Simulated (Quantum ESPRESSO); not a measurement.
**Input and output of a self-consistent single point for TiGeIr (Pnma, 12 atoms in the cell) (Quantum ESPRESSO)**

Method of the run: LDA (PZ), PSlibrary ultrasoft (LDA) pseudopotentials (plane waves; Quantum ESPRESSO).

This input was run:

```fortran
&CONTROL
  calculation = 'scf'
  prefix = 'scf'
  outdir = './work'
  pseudo_dir = './'
  tprnfor = .true.
  tstress = .true.
/
&SYSTEM
  ibrav = 0
  nat = 12
  ntyp = 3
  ecutwfc = 60
  ecutrho = 660
  occupations = 'smearing'
  smearing = 'marzari-vanderbilt'
  degauss = 0.0073499
/
&ELECTRONS
  conv_thr = 1e-10
  mixing_beta = 0.7
/
ATOMIC_SPECIES
Ti    47.8670  Ti.pz-spn-rrkjus_psl.1.0.0.UPF
Ge    72.6300  Ge.pz-n-rrkjus_psl.1.0.0.UPF
Ir   192.2170  Ir.pz-n-rrkjus_psl.1.0.0.UPF
ATOMIC_POSITIONS {crystal}
Ti    0.02718000    0.25000000    0.31300000
Ti    0.97282000    0.75000000    0.68700000
Ti    0.47282000    0.75000000    0.81300000
Ti    0.52718000    0.25000000    0.18700000
Ge    0.26072000    0.25000000    0.62146000
Ge    0.73928000    0.75000000    0.37854000
Ge    0.23928000    0.75000000    0.12146000
Ge    0.76072000    0.25000000    0.87854000
Ir    0.15466000    0.25000000    0.93929000
Ir    0.84534000    0.75000000    0.06071000
Ir    0.34534000    0.75000000    0.43929000
Ir    0.65466000    0.25000000    0.56071000
K_POINTS {automatic}
3 5 3  0 0 0
CELL_PARAMETERS {angstrom}
   6.44190400     0.00000000     0.00000000
   0.00000000     4.03919600     0.00000000
   0.00000000     0.00000000     7.54213100
```

Output, abridged:

```
     file Ti.pz-spn-rrkjus_psl.1.0.0.UPF: wavefunction(s)  3S 3D renormalized
     file Ir.pz-n-rrkjus_psl.1.0.0.UPF: wavefunction(s)  5D renormalized
     Message from routine setup:
     using ibrav=0 with symmetry is DISCOURAGED, use correct ibrav instead
     G-vector sticks info
     --------------------
     sticks:   dense  smooth     PW     G-vecs:    dense   smooth      PW
     Sum        4873    1769    489               379237    83107   12097

     bravais-lattice index     =            0
     lattice parameter (alat)  =      12.1734  a.u.
     unit-cell volume          =    1324.3411 (a.u.)^3
     number of atoms/cell      =           12
     number of atomic types    =            3
     number of electrons       =       100.00
     number of Kohn-Sham states=           60
     kinetic-energy cutoff     =      60.0000  Ry
     charge density cutoff     =     660.0000  Ry
     scf convergence threshold =      1.0E-10
     mixing beta               =       0.7000
     number of iterations used =            8  plain     mixing
     Exchange-correlation= LDA
                           (   1   1   0   0   0   0   0)

     crystal axes: (cart. coord. in units of alat)
               a(1) = (   1.000000   0.000000   0.000000 )
               a(2) = (   0.000000   0.627019   0.000000 )
               a(3) = (   0.000000   0.000000   1.170792 )

     reciprocal axes: (cart. coord. in units 2 pi/alat)
               b(1) = (  1.000000  0.000000  0.000000 )
               b(2) = (  0.000000  1.594848  0.000000 )
               b(3) = (  0.000000  0.000000  0.854123 )

     ./Ti.pz-spn-rrkjus_psl.1.0.0.UPF
     Pseudo is Ultrasoft + core correction, Zval = 12.0
     Using radial grid of 1177 points,  6 beta functions with:
     Q(r) pseudized with 0 coefficients

     ./Ge.pz-n-rrkjus_psl.1.0.0.UPF
     Pseudo is Ultrasoft + core correction, Zval =  4.0
   [... lines left out ...]
                       cart. coord. in units 2pi/alat
        k(    1) = (   0.0000000   0.0000000   0.0000000), wk =   0.0444444
        k(    2) = (   0.0000000   0.0000000   0.2847075), wk =   0.0888889
        k(    3) = (   0.0000000   0.3189696   0.0000000), wk =   0.0888889
        k(    4) = (   0.0000000   0.3189696   0.2847075), wk =   0.1777778
        k(    5) = (   0.0000000   0.6379392   0.0000000), wk =   0.0888889
        k(    6) = (   0.0000000   0.6379392   0.2847075), wk =   0.1777778
        k(    7) = (   0.3333333   0.0000000   0.0000000), wk =   0.0888889
        k(    8) = (   0.3333333   0.0000000   0.2847075), wk =   0.1777778
        k(    9) = (   0.3333333   0.3189696   0.0000000), wk =   0.1777778
        k(   10) = (   0.3333333   0.3189696   0.2847075), wk =   0.3555556
        k(   11) = (   0.3333333   0.6379392   0.0000000), wk =   0.1777778
        k(   12) = (   0.3333333   0.6379392   0.2847075), wk =   0.3555556

     Dense  grid:   379237 G-vectors     FFT dimensions: ( 100,  64, 120)

     Smooth grid:    83107 G-vectors     FFT dimensions: (  64,  40,  72)

     Initial potential from superposition of free atoms

     starting charge      99.9921, renormalised to     100.0000
     Self-consistent Calculation

     iteration #  1     ecut=    60.00 Ry     beta= 0.70
     Davidson diagonalization with overlap
     ethr =  1.00E-02,  avg # of iterations =  2.0

     Threshold (ethr) on eigenvalues was too large:
     Diagonalizing with lowered threshold

     Davidson diagonalization with overlap
     ethr =  9.56E-04,  avg # of iterations =  1.8

     total energy              =    -744.16275196 Ry
     estimated scf accuracy    <       0.94167152 Ry

     iteration #  2     ecut=    60.00 Ry     beta= 0.70
     Davidson diagonalization with overlap
     ethr =  9.42E-04,  avg # of iterations = 12.8

     total energy              =    -739.27055951 Ry
     estimated scf accuracy    <      79.21553947 Ry

     iteration #  3     ecut=    60.00 Ry     beta= 0.70
     Davidson diagonalization with overlap
     ethr =  9.42E-04,  avg # of iterations = 10.8

     total energy              =    -744.80038680 Ry
     estimated scf accuracy    <       0.21312367 Ry

   [... 25 blocks of this kind left out ...]

     iteration # 29     ecut=    60.00 Ry     beta= 0.70
     Davidson diagonalization with overlap
     ethr =  2.32E-13,  avg # of iterations =  6.5

     total energy              =    -744.80121763 Ry
     estimated scf accuracy    <          2.2E-10 Ry

     iteration # 30     ecut=    60.00 Ry     beta= 0.70
     Davidson diagonalization with overlap
     ethr =  2.17E-13,  avg # of iterations =  2.0
     End of self-consistent calculation

          k = 0.0000 0.0000 0.0000 ( 10371 PWs)   bands (ev):

   -43.9831 -43.9787 -43.9760 -43.9718 -20.5891 -20.5804 -20.5724 -20.5625
   -20.5564 -20.5463 -20.5096 -20.5084 -20.4971 -20.4835 -20.4560 -20.4511
     1.4133   3.1841   3.2841   3.2922   6.9908   7.0473   7.7791   7.8439
     7.9768   8.1966   8.3450   8.3661   8.8810   8.8860   9.1572   9.2824
     9.6629   9.8230  10.0171  10.2429  10.3721  10.3836  10.4090  10.9312
    11.1891  11.3102  11.3644  11.3727  11.9700  12.0085  12.1876  12.4973
    12.5542  12.7908  13.1426  13.2109  13.4545  13.5458  13.6009  13.9149
    13.9690  14.0036  14.3291  14.3915

          k = 0.0000 0.0000 0.2847 ( 10401 PWs)   bands (ev):

   -43.9823 -43.9804 -43.9743 -43.9725 -20.5870 -20.5827 -20.5709 -20.5666
   -20.5523 -20.5479 -20.5093 -20.5087 -20.4933 -20.4865 -20.4552 -20.4526
     1.6906   2.4210   3.3963   3.5496   7.1839   7.5157   7.6599   7.6950
     7.7813   8.1748   8.2939   8.5954   8.6269   9.0588   9.1920   9.5052
     9.5969   9.5981   9.6121   9.9593  10.5482  10.6453  10.9373  11.0061
    11.0409  11.3191  11.3205  11.3837  11.6282  11.9814  12.1674  12.2124
    12.7017  12.8833  13.1059  13.2962  13.3215  13.5790  13.6230  13.8854
    14.0222  14.0489  14.2183  14.3473

   [... 10 blocks of this kind left out ...]

     the Fermi energy is    12.8887 ev

!    total energy              =    -744.80121763 Ry
     estimated scf accuracy    <          5.9E-11 Ry
     smearing contrib. (-TS)   =      -0.00010359 Ry
     internal energy E=F+TS    =    -744.80111405 Ry

     The total energy is F=E-TS. E is the sum of the following terms:
     one-electron contribution =    -135.12982001 Ry
     hartree contribution      =     129.73270873 Ry
     xc contribution           =    -193.53622909 Ry
     ewald contribution        =    -545.86777368 Ry

     convergence has been achieved in  30 iterations

     Forces acting on atoms (cartesian axes, Ry/au):

     atom    1 type  1   force =     0.00123813    0.00000000   -0.00517942
     atom    2 type  1   force =    -0.00123813    0.00000000    0.00517942
     atom    3 type  1   force =    -0.00123813    0.00000000   -0.00517942
     atom    4 type  1   force =     0.00123813   -0.00000000    0.00517942
     atom    5 type  2   force =     0.00709199    0.00000000   -0.00114880
     atom    6 type  2   force =    -0.00709199    0.00000000    0.00114880
     atom    7 type  2   force =    -0.00709199    0.00000000   -0.00114880
     atom    8 type  2   force =     0.00709199    0.00000000    0.00114880
     atom    9 type  3   force =    -0.00523126    0.00000000    0.00389243
     atom   10 type  3   force =     0.00523126    0.00000000   -0.00389243
     atom   11 type  3   force =     0.00523126   -0.00000000    0.00389243
     atom   12 type  3   force =    -0.00523126    0.00000000   -0.00389243

     Total force =     0.022135     Total SCF correction =     0.000006

          total   stress  (Ry/bohr**3)                   (kbar)     P=     -176.08
  -0.00114228   0.00000000   0.00000000         -168.03        0.00        0.00
   0.00000000  -0.00119155   0.00000000            0.00     -175.28        0.00
   0.00000000   0.00000000  -0.00125702            0.00        0.00     -184.91

   JOB DONE.
```

The run converged in 30 iterations.

The starting cell comes from a database of computed structures (which also holds hypothetical and non-ambient phases and stackings), without a prior relaxation at this level. Its lattice was rescaled by a random factor within 2.5 % of one. Spin polarisation is off. With a pressure of about -18 GPa the cell is away from its equilibrium volume at this level.

Cost on one core of a shared machine: roughly 10 min.
